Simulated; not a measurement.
The (111) face of alpha gallium can be cut between different planes. Symmetric, stoichiometric slabs relaxed in the 1x1 cell (27.2 Å²): top plane Ga, 0.49 Å over the next in the ideal cut; top plane Ga, 1.56 Å over the next in the ideal cut.

All values below come from PBE (plane waves to 420 eV, PAW).

Q: Order them by surface energy (lowest first) at the level PBE.

A: the cut with an outer spacing of 1.56 Å (0.54 J/m²), the cut with an outer spacing of 0.49 Å (0.60 J/m²). The first is lower only because its surface rebuilds on relaxing, with atoms moving by up to 1.9 Å (0.4 Å in the other). Unrelaxed, the order is the reverse: 0.84 against 0.66 J/m².
